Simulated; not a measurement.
A stack in vacuum: InSe (3×3) on WSe2 (√13×√13), twisted by 226.1° (WSe2 trigonal-prismatic (1H); with Se of the lower layer towards Se of the upper; layers strained to one cell).

The numbers are results of PBE+D3(BJ) (plane waves to 420 eV, PAW), not measurements. Spin–orbit coupling is left out; with elements this heavy it can move edges by tenths of an eV. Its k-point mesh 3×3×1, Fermi–Dirac width 0.01 eV. A dipole correction is on.

Task: Predict its spacing, binding, gap and band alignment.

Result: 
| Quantity | Result |
|---|---|
| gap between facing atomic planes | 3.25 Å |
| step of the vacuum level across the stack (top less bottom) | +0.10 eV |
| in-plane strain of InSe against the same sheet relaxed alone | -2.0 % |
| interaction energy of the frozen layers | -21.8 meV/Å² |
| interaction energy without the D3 term at this geometry | +4.3 meV/Å² |
| PBE gap over the mesh and listed points off it | 1.16 eV |
| valence and conduction edges under the vacuum level of the lower face | 5.07 and 3.91 eV |
| valence and conduction offsets, upper less lower, from the shift of the potential inside the sheets | -0.94 and -0.67 eV |
| pair of offsets from the separate layers' vacuum levels | -1.01 and -0.74 eV |
| alignment of the rigid sheets, which mixing between the layers can blur | type II (staggered) |
